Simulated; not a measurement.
**Report: zincblende ZnS (F-43m), hydrostatic pressure**

Cell and atoms are relaxed with PBEsol to each stress (compression positive); bands and masses by PBEsol with spin-orbit coupling, rigid bands (plane waves, PAW).

```xyz
2
Lattice="0.0000 2.6782 2.6782 2.6782 0.0000 2.6782 2.6782 2.6782 0.0000" Properties=species:S:1:pos:R:3 pbc="T T T"
Zn     0.0000     0.0000     0.0000
S      1.3391     1.3391     1.3391
```

```json
[
 {"stress (GPa)": "-2.00", "ln(V/V₀) (%)": "2.70", "gap (eV)": "1.952", "mean mₑ*": "0.174"},
 {"stress (GPa)": "0", "ln(V/V₀) (%)": "0", "gap (eV)": "2.067", "mean mₑ*": "0.179"},
 {"stress (GPa)": "2.00", "ln(V/V₀) (%)": "-2.39", "gap (eV)": "2.170", "mean mₑ*": "0.184"},
 {"stress (GPa)": "5.00", "ln(V/V₀) (%)": "-5.58", "gap (eV)": "2.311", "mean mₑ*": "0.190"},
 {"stress (GPa)": "10.00", "ln(V/V₀) (%)": "-10.11", "gap (eV)": "2.513", "mean mₑ*": "0.199"}
]
```

 Masses are conductivity masses at 300 K in electron masses, harmonic means over x, y and z.

**Question.** Estimate the bulk modulus from the two loads next to zero.

**Answer.** B ≈ −Δp/Δln V = 4.00 GPa/5.09 % = 79 GPa (PBEsol), a mean over this interval.

**Question.** How fast does the gap move on either side of zero load?

**Answer.** Under tension, (1.952 − 2.067) eV over -2.00 GPa = 58 meV/GPa, or about -4.3 eV per unit ln V; under compression, (2.170 − 2.067) eV over 2.00 GPa, a little over 51 meV/GPa, or about -4.3 eV per unit ln V. Per GPa the slope is a little smaller under compression. Gaps are resolved to about 0.01 eV, which allows 10 meV/GPa, so the two loads next to zero don't settle this alone, but the gap's rise per GPa keeps falling over the higher loads.

Masses are those of dilute carriers in rigid bands with one relaxation time, without polarons. Third decimals of gaps are kept for the arithmetic. Every relaxation keeps the zincblende phase (space group F-43m under this load), so a transition, a distortion that breaks the symmetry or fracture can't show.
